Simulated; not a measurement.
**VN: alloy series**

The parent structure is VN in the rock salt structure (space group Fm-3m, No. 225; a = 4.073 Å).

The other end (x = 1) is SbN in the rock salt structure (space group Fm-3m, No. 225; a hypothetical phase, not in the database extracts checked): 14.92 Å³/atom, gap zero; this end may not be an ambient phase.

Sb replaces a fraction x of V; each row is one arrangement (x, atoms in the cell, starting space group or random), fully relaxed.

Computed with plane-wave PAW DFT at the PBEsol level (unnamed code 420 eV), no spin-orbit coupling.

Base values:

| Quantity | Value |
|---|---|
| Volume per atom | 8.45 Å³ |

Task: The aim is a volume per atom between 9.47 Å³ and 10.45 Å³. Which of these changes reaches it?
(A) x(Sb) = 0.5, 8 atoms, C2/m
(B) x(Sb) = 0.25, 8 atoms, Cmmm
(C) x(Sb) = 0.5, 4 atoms, P4/mmm

Result: B, x(Sb) = 0.25, 8 atoms, Cmmm. It gives 9.91 Å³; x(Sb) = 0.5, 8 atoms, C2/m gives 11.79 Å³; x(Sb) = 0.5, 4 atoms, P4/mmm gives 11.73 Å³. Changes not listed may reach it too

Other magnetic orders, which the real material may have, were not ruled out. These are small ordered cells, not random alloys; other orderings at the same x differ. With Sb present, leaving out spin-orbit coupling can change the band edges. No phonon test of stability was made. Seeded moments were not kept for x(Sb) = 0.5, 8 atoms, C2/m, the base and x(Sb) = 0.25, 8 atoms, Cmmm. Spin-polarised in the final run: VSbN2 and V3SbN4; the other runs are not. The zero or small gap of SbN can change with the level of theory.
